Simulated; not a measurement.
The parent structure is Bi in the A7 type structure (space group R-3m, No. 166; a = 4.473 Å, c = 11.280 Å (hexagonal axes)).

Level of theory: Kohn–Sham DFT with the PBEsol-D3(BJ) functional, run with PAW and 420 eV plane waves, scalar-relativistic without spin-orbit coupling.

One change was made to it. Results:

```csv
quantity,base,after
density,10.66 g/cm³,2.76 g/cm³
shortest interatomic distance,3.062 Å,1.867 Å
```

Question: Name the change that was made.
A) Bi → Rh
B) Bi → B
C) Bi → Os
D) Bi → P

Answer: B, Bi → B. For comparison, the density in the other runs: Bi → Os gives 22.43 g/cm³; Bi → P gives 3.72 g/cm³; Bi → Rh gives 11.24 g/cm³.

No phonon test of stability was made. As relaxed here, Os and Rh are hypothetical phases, not in the database extracts checked. For P in this form, whether it has been made was not checked. The final runs are not spin-polarised. B (to a nearly simple cubic cell with one atom and six equal neighbours), Os (to Im-3m) and Rh (to Pm-3m) left the parent's structure type on relaxing. Rh has a high density of states at the Fermi level and may be magnetic at this level. The program warned that a D3 coordination switch lies within reach, so dispersion energies are less smooth here. These are not the structures that B and P have at room temperature and ambient pressure; real boron is built of icosahedra.
